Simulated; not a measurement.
For C (within 0.1 Å of P6₃/mmc, No. 194, 12 atoms in the cell; start mp-606949), LDA (plane waves, PAW) gives:

| Quantity | Result |
|---|---|
| cohesive energy | 8.94 eV/atom |
| band gap | 0.01 eV |

Task: What does r²SCAN+rVV10 (plane waves, PAW) give for the same quantities?

Result: 
- cohesive energy: 7.70 eV/atom (drops by 1.24 eV/atom)
- band gap: 0.00 eV (hardly moves)

Changes are worked out from the printed values.

The crystal is a stack of graphene layers. r²SCAN+rVV10 pulls them together from a widely spaced start (relaxed c = 20.44 Å, 8.89 Å³/atom). The LDA relaxation stopped close to that start (c = 29.10 Å, 12.55 Å³/atom), where the forces between layers almost vanish, so its cell is not LDA's equilibrium spacing and its cohesive energy lacks most of the small binding between layers.

A gap of zero means that the bands touch or overlap. Density-functional gaps are differences of (generalised) Kohn–Sham levels.

Caveats: the relaxation could not lower the start's symmetry, so the cell can be a saddle point above a distorted one (LDA, r²SCAN+rVV10). The program's density-functional and Hartree–Fock values are scalar-relativistic unless marked +SOC, with PAW data made under PBE.

A start named mp-… is a Materials Project structure, which need not be a measured phase.
